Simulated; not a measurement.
# Worked sum: formation energy of WSi12 (P6/mmm) from the elements

Consider the formation energy of WSi12 (P6/mmm) from the elements. Reaction: W (bcc) + 12 Si (diamond) → WSi12 (P6/mmm). The sign is products less reactants. The value is per atom of the solid.

WSi12 (P6/mmm), 13 atoms in the cell; this is a structure built by hand that this text hasn't matched to a measured one; spin state with PBE: run without spin. Conventional cell: a = b = 7.166 Å, c = 5.247 Å, α = β = 90.00°, γ = 120.00°.

The program with PAW potentials; structures come from PBE relaxations, nuclei static, no net charge. The program runs with its PAW set soft_1. Other levels take these structures. The lattices are those relaxed with PBE, so at other levels the solids can be strained. A dispersion term (D3(BJ), or D4 for r2SCAN) was computed beside these levels and is taken off wherever the name lacks it. Spin-orbit coupling is left out.

Total energies of the cells in eV, at zero smearing width. They compare only within one column; the weights balance every element.

| cell | atoms | weight | r2SCAN |
|---|---|---|---|
| WSi12 (P6/mmm) | 13 | +1 | -18061.08845 |
| W (bcc) | 1 | −1 | -10398.25452 |
| Si (diamond) | 2 | −6 | -1278.12992 |

r2SCAN: (-18061.08845) − (-10398.25452) − 6 × (-1278.12992) = 5.946 eV; dividing by 13 atoms gives 0.46 eV/atom.

What follows from the r2SCAN value: A formula unit of WSi12 has 13 atoms, so it forms with 0.4574 × 13 = 5.946 eV, or 573.7 kJ/mol at 96.485 kJ/mol per eV.
